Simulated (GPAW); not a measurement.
GPAW run on SrAlGeH (P3m1, 4 atoms in the cell): self-consistent single point.

Method of the run: LDA (Perdew-Wang 92), GPAW PAW datasets LDA (gpaw-data 1.0.1) (plane waves; GPAW).

```
CELL_PARAMETERS angstrom
      4.26579     0.00000     0.00000
     -2.13289     3.69428     0.00000
      0.00000     0.00000     4.96727
ATOMIC_POSITIONS crystal
  Sr 0.33333 0.66667 0.00460
  Al 0.00000 0.00000 0.45805
  Ge 0.66667 0.33333 0.56130
  H  0.00000 0.00000 0.10525
```

Reference input (self-consistent single point, DFT PBEsol, plane waves, GPAW PAW datasets PBEsol (made by gpaw-setup)): mode = pw; ecut = 800 eV; xc = PBEsol; kpts = 5 5 4; mesh shift (steps) = 0 0 0; occupations.name = fermi-dirac; occupations.width = 0.01 eV; nbands = -8; convergence.forces = 0.001 eV/Å; convergence.bands = -6; symmetry.symmorphic = false; symmetry.tolerance = 0.0005. This run's input differs from it in these lines:

```diff
@@ -15,3 +15,3 @@
 calc = GPAW(mode=PW(800),
-            xc='PBEsol',
+            xc='LDA',
             kpts={'size': (5, 5, 4), 'gamma': True},
```

Its files differ too (potentials: GPAW PAW datasets LDA (gpaw-data 1.0.1)).

Log, with long lists cut:

```
     iter     time        total  log10-change:
                         energy   eigst   dens  force
iter:   1 --:--:--   -17.508994   +0.44
iter:   2 --:--:--   -17.454516   -0.51  -0.97
iter:   3 --:--:--   -17.028999   -0.96  -1.00
iter:   4 --:--:--   -17.045820   -1.90  -1.50
iter:   5 --:--:--   -17.030080   -2.11  -1.68
iter:   6 --:--:--   -17.026674   -2.42  -1.90
iter:   7 --:--:--   -17.019849   -3.28  -2.23
iter:   8 --:--:--   -17.019657c  -4.34  -2.75
iter:   9 --:--:--   -17.019663c  -5.10  -3.17
iter:  10 --:--:--   -17.019614c  -5.49  -3.20
iter:  11 --:--:--   -17.019613c  -7.00  -3.87
iter:  12 --:--:--   -17.019613c  -7.27  -3.90
iter:  13 --:--:--   -17.019612c  -7.55c -4.00c
iter:  14 --:--:--   -17.019612c  -7.74c -4.05c -3.02c
Converged after 14 iterations.

Dipole moment: (-1.493311, 0.862164, -1.293512) |e|*Ang

Energy contributions relative to reference atoms: (reference = -150005.103043)

Kinetic:        +19.457291
Potential:      -15.027314
External:        +0.000000
XC:             -21.202859
Entropy (-ST):   -0.000000
Local:           -0.246731
SIC:             +0.000000
--------------------------
Free energy:    -17.019612
Extrapolated:   -17.019612

Showing only first 2 kpts
 Kpt  Band  Eigenvalues  Occupancy
  0     7      4.71277    2.00000
  0     8      4.71279    2.00000
  0     9      6.53832    0.00000
  0    10      8.41930    0.00000

  1     7      4.89387    2.00000
  1     8      4.89389    2.00000
  1     9      6.76903    0.00000
  1    10      7.60290    0.00000

Fermi level: 5.64290

Gap: 0.679 eV
Transition (v -> c):
   [... lines left out ...]
Direct gap: 1.360 eV
   [... lines left out ...]
Energy (eV): -17.019612

Forces in eV/Ang:
  0 Sr    0.00000    0.00000   -0.06891
  1 Al    0.00000    0.00000    0.05774
  2 Ge    0.00000    0.00000    0.00756
  3 H     0.00000    0.00000    0.00399

Stress tensor:
     0.021353     0.000000     0.000000
     0.000000     0.021353     0.000000
     0.000000     0.000000     0.019942
Stress (GPa, Voigt): [3.4211 3.4211 3.195  0.     0.     0.    ]
```

The run converged in 14 iterations. GPAW prints stress with tension positive. Against the reference run the pressure goes from -1.53 to -3.35 GPa, the largest force goes from 0.076 to 0.069 eV/Å and the gap on the mesh goes from 0.705 to 0.679 eV.

The starting cell comes from a database of computed structures (which also holds hypothetical and non-ambient phases and stackings), without a prior relaxation at this level. With a pressure of about -3 GPa the cell is away from its equilibrium volume at this level.
